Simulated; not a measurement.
# Point defects in MgF2

Take a 12-atom supercell of MgF2 in the rutile structure (space group P4_2/mnm, No. 136; a = 4.698 Å, c = 3.093 Å) at its relaxed geometry as the base.

One neutral defect a cell, atoms relaxed at fixed cell.

The values are results of PBE, PAW, 420 eV (without spin-orbit coupling), not measurements.

```csv
change,largest displacement of a host atom from its site in the perfect cell,pressure
perfect supercell,–,0.0 GPa
"F vacancy, symmetric start",0.02 Å,0.6 GPa
Li interstitial (started 1.78 Å from the nearest host atom),0.30 Å,…
Ba on a Mg site,0.68 Å,20.4 GPa
Mg vacancy,…,2.2 GPa
Ca on a Mg site,0.22 Å,…
```

Task: Complete the table.

Result: 
- Li interstitial (started 1.78 Å from the nearest host atom), pressure: 9.6 GPa
- Mg vacancy, largest displacement of a host atom from its site in the perfect cell: 0.53 Å
- Ca on a Mg site, pressure: 9.8 GPa

Perfect MgF2 is a closed-shell, non-magnetic insulator; the defect cells were run spin-polarised. In so small a cell the defect repeats every few ångströms: this is an ordered compound, not a dilute defect. A case with no gap was solved on a k-mesh chosen for an insulator, which is coarse for it. Defects with a symmetric start kept the site's symmetry and may sit on a saddle; the others started slightly shaken. The starting moment died away, wholly or in part, for the Li interstitial, where another magnetic solution may exist. With Ba or Ca on a Mg site it vanished as expected, since both replace Mg as closed-shell 2+ ions.
